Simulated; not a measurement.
Starting structure for Ni on the 1x1 (110) surface of zinc-blende GaAs (cut with top plane As + Ga), one in a 2x1 cell, started at the site 'hollow As-As-Ga-Ga'.

Host crystal: zinc-blende GaAs, with a band gap (PBE, scalar-relativistic without spin-orbit coupling).

```yaml
crystal:
  lattice:
    - [8.12558, 0.00000, 0.00000]
    - [0.00000, 5.74565, 0.00000]
    - [0.00000, 0.00000, 27.50000]
  atoms:
    - { symbol: As, position: [0.00000, 0.76212, 0.34384] }
    - { symbol: As, position: [0.50000, 0.76212, 0.34384] }
    - { symbol: Ga, position: [0.25000, 0.55290, 0.36878] }
    - { symbol: Ga, position: [0.75000, 0.55290, 0.36878] }
    - { symbol: As, position: [0.25000, 0.22684, 0.42632] }
    - { symbol: As, position: [0.75000, 0.22684, 0.42632] }
    - { symbol: Ga, position: [0.00000, 0.97491, 0.42348] }
    - { symbol: Ga, position: [0.50000, 0.97491, 0.42348] }
    - { symbol: As, position: [0.00000, 0.73504, 0.50000] }
    - { symbol: As, position: [0.50000, 0.73504, 0.50000] }
    - { symbol: Ga, position: [0.25000, 0.48141, 0.50000] }
    - { symbol: Ga, position: [0.75000, 0.48141, 0.50000] }
    - { symbol: As, position: [0.25000, 0.22684, 0.57368] }
    - { symbol: As, position: [0.75000, 0.22684, 0.57368] }
    - { symbol: Ga, position: [0.00000, 0.97492, 0.57653] }
    - { symbol: Ga, position: [0.50000, 0.97492, 0.57653] }
    - { symbol: As, position: [0.00000, 0.76211, 0.65617] }
    - { symbol: As, position: [0.50000, 0.76211, 0.65617] }
    - { symbol: Ga, position: [0.25000, 0.55290, 0.63122] }
    - { symbol: Ga, position: [0.75000, 0.55290, 0.63122] }
    - { symbol: Ni, position: [0.00000, 0.23654, 0.68453] }
```

All values below come from PBE (plane waves to 420 eV, PAW).

Set-up: 21 atoms, 8.6 Å thick at the start under the adsorbate (thin: gaps and levels are the slab's own); mesh 3x4x1; 0.01 eV smearing; dipole correction on; 8 atoms held, the rest relaxed; symmetry of the start imposed; spin-polarised, no spin-orbit, no U, no dispersion correction. Held atoms (counted from 1): 1, 2, 3, 4, 5, 6, 7, 8.

Task: Which atoms move most when this structure relaxes, how far, and what energy is gained?

Result: the energy falls by 2.02 eV; the adsorbate ended below the top plane of the host. The run ends with a moment of 0.0 μB a cell. At the end it is bonded to 3 As + 3 Ga. In PBE it is, or lies within 0.03 eV of, the lowest of the starts that converged. Moves over a fifth of the largest (Å, atoms counted from 1):

```json
[
 {"atom": "Ni21", "Δx": "0.00", "Δy": "0.81", "Δz": "-1.88"}
]
```

Path of the relaxation:

```
step  E − E_final (eV)
----  ----------------
1                2.022
3                1.287
5                0.854
7                0.493
8                0.348
10               0.140
12               0.009
14               0.000
```
